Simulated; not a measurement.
# A computed series for KNiF3: pressure series

The parent structure is KNiF3 in the cubic perovskite structure (space group Pm-3m, No. 221; ferromagnetic).

```xyz
5
Lattice="4.0013 0.0000 0.0000 0.0000 4.0013 0.0000 0.0000 0.0000 4.0013" Properties=species:S:1:pos:R:3 pbc="T T T"
K      0.0000     0.0000     0.0000
Ni     2.0006     2.0006     2.0006
F      0.0000     2.0006     2.0006
F      2.0006     0.0000     2.0006
F      2.0006     2.0006     0.0000
```

Cell and atoms are relaxed at each pressure.

All numbers come from DFT with PBEsol, PAW potentials and a 420 eV plane-wave cutoff, no spin-orbit coupling.

```csv
pressure (GPa),volume per atom (Å³/atom)
-2,13.133
-1,12.966
0,12.812
0.3,12.768
0.7,12.710
1.5,12.598
3,12.402
5,?
7.5,11.899
```

Q: Fit the third-order Birch–Murnaghan form P(V) = (3B₀/2)[(V₀/V)^(7/3) − (V₀/V)^(5/3)]·[1 + (3/4)(B₀′ − 4)((V₀/V)^(2/3) − 1)] (squares taken in P) to the rows shown and predict the withheld row.

A: Least squares on the printed values gives V₀ = 12.812 Å³/atom, B₀ = 85.6 GPa, B₀′ = 4.6; this predicts 12.165 Å³/atom, and the run gives 12.164 Å³/atom, in agreement.

Load acts through the strain it causes; cell and atoms are relaxed under it. No phonon test of stability was made. Competing high-pressure phases were not computed. No Hubbard U is applied and the magnetic state is the run's own (KNiF3 ferromagnetic); other magnetic orders, which need larger cells, were not tried and can change the gap. Many cubic perovskites are stable only at high temperature; tilts and polar distortions were not tested.
